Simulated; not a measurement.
Amorphous Si₂₄O₄₇H₂, 73 atoms at 2.24 g/cm³, one PBE-relaxed geometry, zone centre. Methods: PBE, scalar-relativistic without spin-orbit coupling; r2SCAN, scalar-relativistic without spin-orbit coupling. Plane waves to 420 eV (r2SCAN 500 eV). The usual formal charges leave 4 electrons over, so the level spacing at the Fermi energy parts defect or band states and needn't be the band gap. Both runs hold local moments of opposite sign that cancel (absolute magnetisation about 2 μB, total moment zero), and no other spin order is compared here. The level spacing at the Fermi energy can part levels of unlike spin. At PBE the levels at both edges of the gap are localised (band-tail or defect states), and the nearest spread-out levels lie 6.1 eV apart at the zone centre.

A CHGNet melt-quench gave the starting glass, which DFT then relaxed. O atoms were pushed apart under 1.9 Å during the dynamics, to hinder bonds among them. The hot cell started wider than the set density and was brought back towards it in steps. It is the lowest in DFT energy of 2 quenches. It is a model cell: composition and starting density were chosen by hand, and all elements were melted together. No dispersion term was used. Its density started from a set value of 2.24 and ended at 2.24 g/cm³. The quench (nominally 780 K/ps over its main leg) was far faster than any real one, so the model tends to hold more defects than a real film. A cell of this size samples the disorder only roughly. The volume was held where the preparation left it, at a PBE pressure of 1.9 GPa. Stress components on the final sampling reach 3.1 GPa.

The relaxation ran on the zone centre alone. At PBE the level spacing at the Fermi energy is 1.77 eV on a 2×2×2 Γ-centred mesh, and the spacing at the zone centre alone 1.78 eV.

Problem. What zone-centre spacing does r2SCAN give, roughly?

Solution. 2.61 eV (+0.82 eV against PBE).

The highest filled and the lowest empty state spread over these numbers of atoms (participation numbers): PBE: 2.9 and 3.4; r2SCAN: 2.9 and 3.6.
